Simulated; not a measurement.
Results of rVV10 (plane waves, PAW) for cubic perovskite CsCaF3.

Run with plane-wave cutoff 500 eV, scalar-relativistic PAW data made under PBE.

Computed at the level's own relaxed cell.

Predict the volume per atom and lattice constant a.


- volume per atom: 18.56 Å³/atom
- lattice constant a: 4.528 Å

Note: the relaxation could not lower the start's symmetry, so the cell can be a saddle point above a distorted one.

Spin–orbit coupling is not included.

Computed values are for the static lattice.

The result took roughly 60 core-seconds.
